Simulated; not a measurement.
S on the 1x1 (100) surface of rock-salt TiC (cut with top plane C + Ti), one in a 2x1 cell, started at the site 'bridge C-Ti (span 2.2 Å)'

Host crystal: rock-salt TiC, a metal or without a clear band gap (PBE).

All values below come from PBE (plane waves to 420 eV, PAW).

Model: 17-atom slab, 6.6 Å thick at the start under the adsorbate (thin: gaps and levels are the slab's own), 5x10x1 mesh, Fermi-Dirac 0.1 eV, dipole correction, 8 atoms held, the rest relaxed; no symmetry held; no spin, no spin-orbit, no U, no dispersion correction. At the end it is bonded to C + 2 Ti. In PBE it is, or lies within 0.03 eV of, the lowest of the starts that converged.

| Item | Value |
|---|---|
| energy of the end state, in which the adsorbate paired with a surface C atom, against ⅛ S8(g) | -22.2 kcal/mol |
| work function of the top face | 4.47 eV |
| change of the work function | 0.014 eV |
| change of the step from the bottom to the top vacuum level, against the clean slab | 0.038 eV |
| energy released by relaxation | 2.19 eV |
| height of the binding atom over the mean of the host atoms within 0.3 Å of the top one | 1.706 Å |
| largest move of a host atom | 0.08 Å |
| note | in the relaxation the adsorbate left its starting site by 0.8 Å |
| cost | around 7 core-minutes (rough) |

A negative adsorption energy means that the adsorbate is more stable on the surface than in its reference.
